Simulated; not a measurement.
A set of related cells and their band gap.

Cell A: SiC (Fd-3c), 48 atoms in the cell; this is a structure built by hand that this text hasn't matched to a measured one, k-point mesh 4×4×4 on the run's own vectors.
```
CELL_PARAMETERS angstrom
     10.73999     0.00000     0.00000
      5.37000     9.30111     0.00000
      5.37000     3.10037     8.76917
ATOMIC_POSITIONS crystal
  Si 0.79097 0.62500 0.45903
  C  0.79039 0.45961 0.62500
  C  0.62500 0.79039 0.45961
  Si 0.62500 0.45903 0.79097
  Si 0.45903 0.79097 0.62500
  C  0.45961 0.62500 0.79039
  C  0.62500 0.45961 0.12500
  Si 0.79097 0.45903 0.12500
  Si 0.45903 0.62500 0.12500
  C  0.79039 0.62500 0.12500
  C  0.45961 0.79039 0.12500
  Si 0.62500 0.79097 0.12500
  Si 0.62500 0.12500 0.45903
  C  0.79039 0.12500 0.45961
  C  0.45961 0.12500 0.62500
  Si 0.79097 0.12500 0.62500
  Si 0.45903 0.12500 0.79097
  C  0.62500 0.12500 0.79039
  C  0.12500 0.62500 0.45961
  Si 0.12500 0.45903 0.62500
  Si 0.12500 0.79097 0.45903
  C  0.12500 0.45961 0.79039
  C  0.12500 0.79039 0.62500
  Si 0.12500 0.62500 0.79097
  C  0.29039 0.12500 0.95961
  Si 0.29097 0.95903 0.12500
  Si 0.12500 0.29097 0.95903
  C  0.12500 0.95961 0.29039
  C  0.95961 0.29039 0.12500
  Si 0.95903 0.12500 0.29097
  Si 0.12500 0.95903 0.62500
  C  0.29039 0.95961 0.62500
  C  0.95961 0.12500 0.62500
  Si 0.29097 0.12500 0.62500
  Si 0.95903 0.29097 0.62500
  C  0.12500 0.29039 0.62500
  C  0.12500 0.62500 0.95961
  Si 0.29097 0.62500 0.95903
  Si 0.95903 0.62500 0.12500
  C  0.29039 0.62500 0.12500
  C  0.95961 0.62500 0.29039
  Si 0.12500 0.62500 0.29097
  Si 0.62500 0.12500 0.95903
  C  0.62500 0.95961 0.12500
  C  0.62500 0.29039 0.95961
  Si 0.62500 0.95903 0.29097
  Si 0.62500 0.29097 0.12500
  C  0.62500 0.12500 0.29039
```

Cell B: SiC (Pm-3n), 12 atoms in the cell; this is a structure built by hand that this text hasn't matched to a measured one, k-point mesh 6×6×6 on the run's own vectors.
```
CSi
1.0
    5.35692     0.00000     0.00000
    0.00000     5.35692     0.00000
    0.00000     0.00000     5.35692
Si C
6 6
Direct
  0.25000   0.00000   0.50000
  0.75000   0.00000   0.50000
  0.50000   0.25000   0.00000
  0.50000   0.75000   0.00000
  0.00000   0.50000   0.25000
  0.00000   0.50000   0.75000
  0.00000   0.25000   0.50000
  0.00000   0.75000   0.50000
  0.25000   0.50000   0.00000
  0.75000   0.50000   0.00000
  0.50000   0.00000   0.75000
  0.50000   0.00000   0.25000
```

All numbers come from an electronic-structure code, plane waves with PAW, the program's default PAW set, cutoff 420 eV, 500 eV for r2SCAN. The structures are at rest with PBE; other levels are single points on them. Neutral cells; Fermi-Dirac smearing of at most 0.05 eV in the solids, energies taken to zero width. The lattices are those relaxed with PBE, so at other levels the solids can be strained, which adds to the spread. Larger cells are relaxed from a start prepared with the learned potential CHGNet, on a coarser mesh till forces fall under 0.03 eV/Å, which some starts already meet. No structure search was made; lower ones may exist. A dispersion term ran beside these levels; it doesn't touch the electrons. Gaps are highest filled to lowest empty Kohn-Sham level on the run's k-point mesh, states of defects and surfaces included; edges off the mesh make the true gap smaller, and under 0.08 eV counts as none; a gap is called direct where the least direct separation is within 0.02 eV of it.

Problem. Predict the band gap (eV) of each cell with PBE.

Solution. 
| system | PBE |
|---|---|
| A | 2.54 |
| B | 1.90 (indirect) |

With PBE the value of A exceeds that of B by 0.64 eV.

Problem. And at the other levels?

Solution. 
| system | r2SCAN |
|---|---|
| A | 2.86 |
| B | 2.12 (indirect) |

With r2SCAN the value of A exceeds that of B by 0.74 eV.
